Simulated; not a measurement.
```xyz
6
Lattice="-1.5755 4.7261 2.2258 1.5755 -4.7261 2.2258 1.5755 4.7261 -2.2258" Properties=species:S:1:pos:R:3 pbc="T T T"
N      0.0000     3.1877     1.0852
N      0.0000     6.2644     1.0852
N      0.0000     0.0000     1.1691
Ga     0.0000     7.8842     0.0013
Ga     0.0000     1.5679     0.0013
Al     1.5755     0.0000     2.2223
```

No spin polarisation.

Computed with Kohn–Sham DFT with the r2SCAN functional, run with PAW and 500 eV plane waves, no spin-orbit coupling. Settings: 13×13×13 k-points, 0.05 eV Fermi–Dirac smearing.

Task: Estimate the valence-band top at Γ (three highest levels, from the VBM).

Result: 0.00, -0.04, -0.09 eV.

Task: What is the computed electron mass?

Result: 0.22 mₑ along x, 0.23 mₑ along y, 0.23 mₑ along z (at Γ).

Task: What band gap does the calculation give?

Result: 2.96 eV.

Each cell is one ordered arrangement of few atoms, which overstates ordering effects compared with a random alloy. Masses are band curvatures over ±0.01 Å⁻¹ around the edge. Stability against distortions was not tested. The cell was made from zincblende GaN (not the stable wurtzite phase) by this change: x(Al) = 0.333, 6 atoms, Imm2.
